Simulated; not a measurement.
Start of a relaxation of Ga(As,Sb) alloy cell Ga27As5Sb22 (zinc blende start), prepared with a machine-learned potential:

```xyz
54
Lattice="0.0000 9.1952 9.1952 9.1953 -0.0001 9.1953 9.1953 9.1953 -0.0001" Properties=species:S:1:pos:R:3 pbc="T T T"
Ga    -0.0727     0.0818    -0.0836
Ga     2.9828     3.1405    -0.0736
Ga     6.1203     6.1393     0.0091
Ga     3.1394    -0.0614     3.0037
Ga     6.2038     3.1390     3.1549
Ga     9.1226     6.0466     3.1468
Ga     6.2038     0.0898     6.2041
Ga     9.1153     3.1370     6.2021
Ga    12.1781     6.0566     6.2055
Ga    -0.0008     3.0784     3.0380
Ga     3.0734     6.1334     3.0650
Ga     6.1145     9.1867     3.0565
Ga     3.1694     3.1415     6.2066
Ga     6.1390     5.9775     6.1407
Ga     9.1945     9.1682     6.1434
Ga     6.1390     3.0755     9.0426
Ga     9.2508     6.0449     9.1101
Ga    12.2688     9.1952     9.1985
Ga     0.0087     6.1511     6.1289
Ga     3.0567     9.1954     6.1240
Ga     6.1090    12.2597     6.1295
Ga     3.2102     6.1203     9.1854
Ga     6.0638     9.1116     9.2606
Ga     9.2040    12.2591     9.2162
Ga     6.0638     6.1954    12.1767
Ga     9.2020     9.2038    12.2689
Ga    12.2520    12.2542    12.2605
Sb     1.5443     1.5181     1.4895
Sb     4.5971     4.5692     1.5332
Sb     7.6918     7.6649     1.5346
Sb     4.6255     1.5464     4.6115
As     7.6722     4.5776     4.6642
Sb    10.7397     7.6197     4.5831
As     7.6721     1.5991     7.6427
As    10.6823     4.5617     7.6268
Sb    13.7924     7.6634     7.6343
Sb     1.5615     4.5822     4.6270
Sb     4.6385     7.6079     4.6384
Sb     7.6633    10.7276     4.5974
As     4.6311     4.6066     7.6717
Sb     7.6270     7.5987     7.6642
Sb    10.7568    10.7571     7.6472
Sb     7.6270     4.5991    10.6638
Sb    10.7114     7.6343    10.6995
Sb    13.8338    10.7686    10.6729
Sb     1.5590     7.6521     7.7152
Sb     4.5831    10.7286     7.7039
Sb     7.6640    13.7916     7.6613
As     4.5831     7.6378    10.7029
Sb     7.6217    10.7268    10.7418
Sb    10.7543    13.8454    10.7171
Sb     7.6217     7.6766    13.7919
Sb    10.6654    10.7906    13.8557
Sb    13.7784    13.8341    13.7936
```

The numbers are results of PBE (plane waves to 420 eV, PAW), not measurements. Spin–orbit coupling is left out. Its k-point mesh 2×2×2 shifted by 0.5, 0.5, 0.5, Fermi–Dirac width 0.01 eV.

Held fixed: nothing of the cell; free forces relaxed under 0.03 eV/Å.

**Question.** What does it relax into, and how much energy is released?

**Answer.** The energy falls by 0.102 eV, and the end has space group Cm, which the start had and the run cannot lower.

```xyz
54
Lattice="-0.0290 9.1787 9.1787 9.1798 -0.0298 9.1795 9.1798 9.1795 -0.0298" Properties=species:S:1:pos:R:3 pbc="T T T"
Ga    -0.0782     0.0790    -0.0757
Ga     2.9802     3.1317    -0.0874
Ga     6.1111     6.1222    -0.0173
Ga     3.1271    -0.0874     2.9824
Ga     6.1918     3.1170     3.1272
Ga     9.1016     6.0341     3.1190
Ga     6.1918     0.0575     6.1868
Ga     9.1076     3.1003     6.1701
Ga    12.1600     6.0224     6.1717
Ga    -0.0113     3.0598     3.0578
Ga     3.0511     6.1227     3.0449
Ga     6.1029     9.1732     3.0337
Ga     3.1266     3.1241     6.1939
Ga     6.1127     5.9669     6.1083
Ga     9.1685     9.1676     6.0998
Ga     6.1127     3.0385     9.0366
Ga     9.2427     6.0232     9.0930
Ga    12.2309     9.1547     9.1627
Ga    -0.0198     6.1204     6.1144
Ga     3.0371     9.1753     6.1025
Ga     6.0956    12.2370     6.0975
Ga     3.1799     6.1046     9.1743
Ga     6.0284     9.0936     9.2413
Ga     9.1601    12.2241     9.1604
Ga     6.0284     6.1715    12.1634
Ga     9.1618     9.1564    12.2262
Ga    12.2169    12.2122    12.2153
Sb     1.5280     1.5318     1.4932
Sb     4.5888     4.5851     1.5213
Sb     7.6514     7.6494     1.5099
Sb     4.6221     1.5383     4.6080
As     7.6436     4.5597     4.6353
Sb    10.7078     7.6030     4.5718
As     7.6436     1.5655     7.6294
As    10.6721     4.5508     7.6206
Sb    13.7686     7.6311     7.6251
Sb     1.5418     4.5904     4.6066
Sb     4.5991     7.6137     4.5964
Sb     7.6373    10.7075     4.5680
As     4.6250     4.5753     7.6450
Sb     7.6265     7.5886     7.6412
Sb    10.7216    10.7163     7.6304
Sb     7.6265     4.5714    10.6584
Sb    10.6984     7.6101    10.6799
Sb    13.7789    10.7062    10.6537
Sb     1.5235     7.6524     7.6659
Sb     4.5517    10.7087     7.6569
Sb     7.6292    13.7702     7.6307
As     4.5709     7.6173    10.6871
Sb     7.6130    10.6992    10.7177
Sb    10.7034    13.7757    10.6924
Sb     7.6130     7.6480    13.7689
Sb    10.6597    10.7173    13.7870
Sb    13.7316    13.7667    13.7487
```
